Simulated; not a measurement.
The starting structures come from a database of crystals and need not be the phases stable at ambient conditions.

# Evanescent states of BaTi(BO$_{3}$)$_{2}$ (R-3, not sure to be the ambient phase, 10 atoms a cell, 12.5 Å³ an atom, -5 GPa at this level) along the normal of (100)

Computed with r2SCAN (plane waves, PAW).

No gap correction and no spin-orbit coupling.

Energies count from the valence-band top; κ is the least over a 6×2 mesh across the current.

```
E (eV)  κ (1/Å)  where
------  -------  -----
0.07      0.197  off Γ
0.21      0.293      Γ
0.35      0.319      Γ
0.49      0.340      Γ
0.63      0.357      Γ
0.77      0.370      Γ
0.91      0.381      Γ
1.05      0.387      Γ
1.19      0.391      Γ
1.33      0.394      Γ
1.47      0.395      Γ
1.61      0.394      Γ
1.75      0.392      Γ
1.89      0.387      Γ
2.03      0.380      Γ
2.17      0.369      Γ
2.31      0.351      Γ
2.45      0.324      Γ
2.59      0.279      Γ
2.73      0.197      Γ
```

### Question
How thick must the barrier be to attenuate the transmission by 10^8 when the electrodes' Fermi level lies at 2.17 eV, and what attenuation does that film give at 0.77 eV?

### Answer
d = 8 ln 10 / (2 × 0.369) = 25.0 Å. At 0.77 eV it gives 8 × 0.370/0.369 = 8.0 decades.
